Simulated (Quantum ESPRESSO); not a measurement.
Worked example: self-consistent single point of MoSe₂ (P6_3/mmc, 6 atoms in the cell) in Quantum ESPRESSO.

Method: PW91, PSlibrary PAW (PBE) pseudopotentials (plane waves; Quantum ESPRESSO 7.5).

```
MoSe2
1.0
    3.32604     0.00000     0.00000
   -1.66302     2.88043     0.00000
    0.00000     0.00000    13.89686
Mo Se
2 4
Direct
  0.00000   0.00000   0.25000
  0.00000   0.00000   0.75000
  0.33333   0.66667   0.36895
  0.66667   0.33333   0.63105
  0.66667   0.33333   0.86895
  0.33333   0.66667   0.13105
```

Reference input (self-consistent single point, DFT, LDA (PZ), plane waves, PSlibrary PAW (LDA) pseudopotentials): ecutwfc = 55 Ry; ecutrho = 330 Ry; occupations = smearing; smearing = gaussian; degauss = 0.000734986 Ry; potentials = {Mo: Mo.pz-spn-kjpaw_psl.1.0.0.UPF, Se: Se.pz-n-kjpaw_psl.1.0.0.UPF}; K_POINTS = automatic 6 6 2 0 0 0; conv_thr = 1e-10 Ry; mixing_beta = 0.4. This run's input differs from it in these lines:

```diff
@@ -20,2 +20,3 @@
   degauss = 0.000734986,
+  input_dft = 'pw91',
 /
@@ -26,4 +27,4 @@
 ATOMIC_SPECIES
-Mo    95.9500  Mo.pz-spn-kjpaw_psl.1.0.0.UPF
-Se    78.9710  Se.pz-n-kjpaw_psl.1.0.0.UPF
+Mo    95.9500  Mo.pbe-spn-kjpaw_psl.1.0.0.UPF
+Se    78.9710  Se.pbe-n-kjpaw_psl.1.0.0.UPF
 ATOMIC_POSITIONS {angstrom}
```

Output, abridged:

```
     Self-consistent Calculation

     iteration #  1     ecut=    55.00 Ry     beta= 0.40

---- Real-time Memory Report at c_bands before calling an iterative solver
           335 MiB given to the printing process from OS
           106 MiB allocation reported by mallinfo(arena+hblkhd)
------------------

     Threshold (ethr) on eigenvalues was too large:
     Diagonalizing with lowered threshold

---- Real-time Memory Report at c_bands before calling an iterative solver
           384 MiB given to the printing process from OS
           131 MiB allocation reported by mallinfo(arena+hblkhd)
------------------

   [... lines left out ...]

---- Real-time Memory Report at c_bands before calling an iterative solver
           414 MiB given to the printing process from OS
           156 MiB allocation reported by mallinfo(arena+hblkhd)
------------------

     total energy              =   -1492.38368322 Ry
     estimated scf accuracy    <          5.3E-09 Ry

     iteration # 13     ecut=    55.00 Ry     beta= 0.40

---- Real-time Memory Report at c_bands before calling an iterative solver
           414 MiB given to the printing process from OS
           156 MiB allocation reported by mallinfo(arena+hblkhd)
------------------
     End of self-consistent calculation

     the Fermi energy is     9.3101 ev

!    total energy              =   -1492.38368322 Ry
     estimated scf accuracy    <          3.2E-11 Ry
     smearing contrib. (-TS)   =      -0.00000000 Ry
     internal energy E=F+TS    =   -1492.38368322 Ry

      -> PAW hartree energy AE =     207.08763863 Ry
      -> PAW hartree energy PS =    -205.84456882 Ry
      -> PAW xc energy AE      =   -1197.88853791 Ry
      -> PAW xc energy PS      =      57.42381919 Ry
      -> total E_H with PAW    =     132.45536099 Ry
      -> total E_XC with PAW   =   -1205.57328826 Ry

     convergence has been achieved in  13 iterations

     Forces acting on atoms (cartesian axes, Ry/au):

     atom    1 type  1   force =     0.00000000    0.00000000    0.00000000
   [... lines left out ...]

     Total force =     0.019672     Total SCF correction =     0.000004

          total   stress  (Ry/bohr**3)                   (kbar)     P=       12.99
   0.00005375  -0.00000000   0.00000000            7.91       -0.00        0.00
  -0.00000000   0.00005375  -0.00000000           -0.00        7.91       -0.00
   0.00000000  -0.00000000   0.00015734            0.00       -0.00       23.15

   JOB DONE.
```

The run converged in 13 iterations. Against the reference run the pressure goes from -5.17 to 1.30 GPa, the largest force (on the Se atoms, along c) goes from 0.287 to 0.253 eV/Å in size but reverses its direction, and the gap on the mesh goes from 1.117 to 1.159 eV.

The starting cell comes from a database of computed structures, without a prior relaxation at this level. Its layers are stacked with Mo directly above Mo, as in 2H-NbSe₂, and not in the usual 2H stacking of MoSe₂, where Mo sits above Se.

Cost on one core of a shared machine: roughly 90 s.
